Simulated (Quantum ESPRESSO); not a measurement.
# Sensitivity of a calculation on LaMg2 (P1, 6 atoms in the cell) to its settings

```
LaMg2
1.0
    5.17551    -2.90452     0.00000
    5.17551     2.90452     0.00000
   -3.14701     0.00000     5.64174
La Mg
2 4
Direct
  0.91052   0.09305   0.24951
  0.09203   0.91592   0.75616
  0.41726   0.23909   0.75043
  0.57502   0.75523   0.25440
  0.75902   0.57209   0.74457
  0.24613   0.42462   0.24493
```

Base run A: Quantum ESPRESSO with LDA (PZ), GBRV 1.5 ultrasoft (LDA) pseudopotentials, self-consistent single point.

Its settings: ecutwfc = 40 Ry; ecutrho = 200 Ry; occupations = smearing; smearing = gauss; degauss = 0.0073499 Ry; potentials = {La: la_lda_v1.uspp.F.UPF, Mg: mg_lda_v1.4.uspp.F.UPF}; K_POINTS = automatic 4 4 3 1 1 1; conv_thr = 1e-10 Ry; mixing_beta = 0.5.

The starting cell comes from a database of computed structures (which also holds hypothetical and non-ambient phases and stackings), without a prior relaxation at this level. Its atoms were displaced at random from the sites of space group no. 15.

ΔF is the free energy per atom less that of run A. 

Run A gave: pressure (GPa) -2.27; largest force (eV/Å) 0.259; k-points 24.

Runs:
- B: ecutrho: 200 Ry → 400 Ry
- C: nbnd: default → 35
- D: smearing: gauss → cold; degauss: 0.0073499 Ry → 0.02205 Ry
- E: K_POINTS: automatic 4 4 3 1 1 1 → automatic 5 5 4 1 1 1
- F: K_POINTS: automatic 4 4 3 1 1 1 → automatic 3 3 3 0 0 0
- G: tqr: default → true
- H: mixing_mode: default → plain
- I: mixing_beta: 0.5 → 0.1

### Question
What does run E change against A?

### Answer
The free energy hardly moves (within 1 meV/atom), the pressure goes from -2.27 to -2.39 GPa and the largest force goes from 0.259 to 0.222 eV/Å.

| run | ΔF (meV/atom) | pressure (GPa) | largest force (eV/Å) | k-points |
|---|---|---|---|---|
| A | 0.00 | -2.27 | 0.259 | 24 |
| B | 0.02 | -2.27 | 0.259 | 24 |
| C | 0.00 | -2.27 | 0.259 | 24 |
| D | -0.67 | -2.29 | 0.257 | 24 |
| E | 0.16 | -2.39 | 0.222 | 50 |
| F | -6.3 | -2.39 | 0.204 | 14 |
| G | 0.00 | -5.20 | 0.259 | 24 |
| H | 0.00 | -2.27 | 0.259 | 24 |
| I | 0.00 | -2.27 | 0.259 | 24 |

The pressure of run G is a numerical artefact: with tqr = true the augmentation charges are treated in real space, and the code warned that their integrals miss their targets by too much on this grid. Energy and forces hardly show it.
